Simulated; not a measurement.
Consider this model of amorphous Si18O36 on silicon (001). The frame is taken from a snapshot of dynamics held at 1300 K (mean kinetic temperature of the stretch 1284 K), run with the CHGNet potential and a short-range wall. O atoms were pushed apart under 1.9 Å during the dynamics, to hinder bonds among them. The film was packed at a set density and make-up, and crystal atoms are held in the hot stages. The stretch lasted under a few ps.

```yaml
crystal:
  lattice:
    - [7.73575, 0.00000, 0.00000]
    - [0.00000, 7.73575, 0.00000]
    - [0.00000, 0.00000, 23.73484]
  atoms:
    - { symbol: Si, position: [0.97792, 0.97129, 0.03386] }
    - { symbol: Si, position: [0.97040, 0.48012, 0.01265] }
    - { symbol: Si, position: [0.37859, 0.97410, 0.01381] }
    - { symbol: Si, position: [0.39020, 0.45694, 0.01708] }
    - { symbol: Si, position: [0.97715, 0.22798, 0.06762] }
    - { symbol: Si, position: [0.00986, 0.70475, 0.07442] }
    - { symbol: Si, position: [0.49704, 0.22478, 0.07775] }
    - { symbol: Si, position: [0.50415, 0.73292, 0.05866] }
    - { symbol: Si, position: [0.25000, 0.25000, 0.12787] }
    - { symbol: Si, position: [0.25000, 0.75000, 0.12787] }
    - { symbol: Si, position: [0.75000, 0.25000, 0.12787] }
    - { symbol: Si, position: [0.75000, 0.75000, 0.12787] }
    - { symbol: Si, position: [0.25000, 0.00000, 0.18549] }
    - { symbol: Si, position: [0.25000, 0.50000, 0.18549] }
    - { symbol: Si, position: [0.75000, 0.00000, 0.18549] }
    - { symbol: Si, position: [0.75000, 0.50000, 0.18549] }
    - { symbol: Si, position: [0.00000, 0.00000, 0.24310] }
    - { symbol: Si, position: [0.00000, 0.50000, 0.24310] }
    - { symbol: Si, position: [0.50000, 0.00000, 0.24310] }
    - { symbol: Si, position: [0.50000, 0.50000, 0.24310] }
    - { symbol: Si, position: [0.01902, 0.25840, 0.29120] }
    - { symbol: Si, position: [0.96323, 0.76301, 0.29624] }
    - { symbol: Si, position: [0.63173, 0.27534, 0.28031] }
    - { symbol: Si, position: [0.51523, 0.74205, 0.29310] }
    - { symbol: Si, position: [0.32757, 0.24980, 0.44822] }
    - { symbol: Si, position: [0.27135, 0.86762, 0.34519] }
    - { symbol: Si, position: [0.77099, 0.20406, 0.36168] }
    - { symbol: Si, position: [0.73673, 0.81778, 0.35674] }
    - { symbol: Si, position: [0.66324, 0.84151, 0.83330] }
    - { symbol: Si, position: [0.29622, 0.65232, 0.66547] }
    - { symbol: Si, position: [0.77480, 0.21584, 0.58186] }
    - { symbol: Si, position: [0.00595, 0.43407, 0.43569] }
    - { symbol: Si, position: [0.61992, 0.62482, 0.72191] }
    - { symbol: Si, position: [0.88971, 0.45110, 0.64809] }
    - { symbol: Si, position: [0.25297, 0.56812, 0.90950] }
    - { symbol: Si, position: [0.47045, 0.59735, 0.42758] }
    - { symbol: Si, position: [0.13382, 0.99336, 0.71527] }
    - { symbol: Si, position: [0.34027, 0.32268, 0.73648] }
    - { symbol: Si, position: [0.85341, 0.18860, 0.86468] }
    - { symbol: Si, position: [0.00476, 0.03952, 0.55004] }
    - { symbol: Si, position: [0.34478, 0.94358, 0.88545] }
    - { symbol: Si, position: [0.91951, 0.64800, 0.55580] }
    - { symbol: Si, position: [0.68170, 0.52808, 0.91133] }
    - { symbol: Si, position: [0.21752, 0.26237, 0.82077] }
    - { symbol: Si, position: [0.49754, 0.69003, 0.56354] }
    - { symbol: Si, position: [0.42816, 0.10973, 0.56164] }
    - { symbol: O, position: [0.78582, 0.00612, 0.82222] }
    - { symbol: O, position: [0.16021, 0.49175, 0.96549] }
    - { symbol: O, position: [0.24565, 0.42956, 0.85838] }
    - { symbol: O, position: [0.20906, 0.12909, 0.57113] }
    - { symbol: O, position: [0.42885, 0.89051, 0.57343] }
    - { symbol: O, position: [0.48021, 0.64920, 0.49441] }
    - { symbol: O, position: [0.38211, 0.58143, 0.60325] }
    - { symbol: O, position: [0.45806, 0.23362, 0.49698] }
    - { symbol: O, position: [0.55028, 0.41317, 0.73240] }
    - { symbol: O, position: [0.77384, 0.60850, 0.67952] }
    - { symbol: O, position: [0.30676, 0.75394, 0.40280] }
    - { symbol: O, position: [0.45167, 0.90026, 0.83277] }
    - { symbol: O, position: [0.98593, 0.53155, 0.49488] }
    - { symbol: O, position: [0.02173, 0.55210, 0.60351] }
    - { symbol: O, position: [0.57542, 0.20750, 0.59468] }
    - { symbol: O, position: [0.16566, 0.82027, 0.66783] }
    - { symbol: O, position: [0.68681, 0.02351, 0.37595] }
    - { symbol: O, position: [0.73708, 0.69881, 0.87987] }
    - { symbol: O, position: [0.67323, 0.68106, 0.78412] }
    - { symbol: O, position: [0.72767, 0.34860, 0.88087] }
    - { symbol: O, position: [0.27074, 0.44182, 0.68320] }
    - { symbol: O, position: [0.22531, 0.76511, 0.89660] }
    - { symbol: O, position: [0.70764, 0.66614, 0.56516] }
    - { symbol: O, position: [0.11864, 0.25476, 0.44712] }
    - { symbol: O, position: [0.84393, 0.35076, 0.41162] }
    - { symbol: O, position: [0.65061, 0.69646, 0.41153] }
    - { symbol: O, position: [0.39261, 0.41449, 0.40918] }
    - { symbol: O, position: [0.26770, 0.15980, 0.69332] }
    - { symbol: O, position: [0.82591, 0.49275, 0.96851] }
    - { symbol: O, position: [0.02776, 0.82307, 0.54534] }
    - { symbol: O, position: [0.47504, 0.75465, 0.69539] }
    - { symbol: O, position: [0.21112, 0.10261, 0.87359] }
    - { symbol: O, position: [0.46548, 0.95961, 0.94061] }
    - { symbol: O, position: [0.98438, 0.26814, 0.82088] }
    - { symbol: O, position: [0.17434, 0.97933, 0.00446] }
    - { symbol: O, position: [0.46322, 0.49128, 0.92559] }
```

The numbers are results of PBE, scalar-relativistic without spin-orbit coupling (plane waves to 420 eV, PAW), not measurements. Sampling: a 2×2×1 Γ-centred mesh; Fermi-Dirac width 0.1 eV; no spin polarisation.

Problem. What static pressure (without the ions' kinetic part) does the frame have on this sampling and cutoff?

Solution. 1.01 GPa

Problem. Which atoms bear the largest forces, and how large is the r.m.s. force component?

Solution. O71 (6.80 eV/Å along [-0.84, -0.42, -0.36]), Si44 (6.32 eV/Å along [-0.80, -0.26, 0.54]), O75 (5.93 eV/Å along [-0.78, 0.23, -0.58]), Si36 (5.87 eV/Å along [-0.27, 0.95, 0.16]), Si46 (5.41 eV/Å along [-0.89, -0.38, -0.27]), Si45 (5.18 eV/Å along [0.26, 0.40, -0.88]), Si38 (4.94 eV/Å along [0.48, 0.06, -0.88]), O54 (4.88 eV/Å along [0.28, -0.46, 0.84]). The r.m.s. component is 1.73 eV/Å.
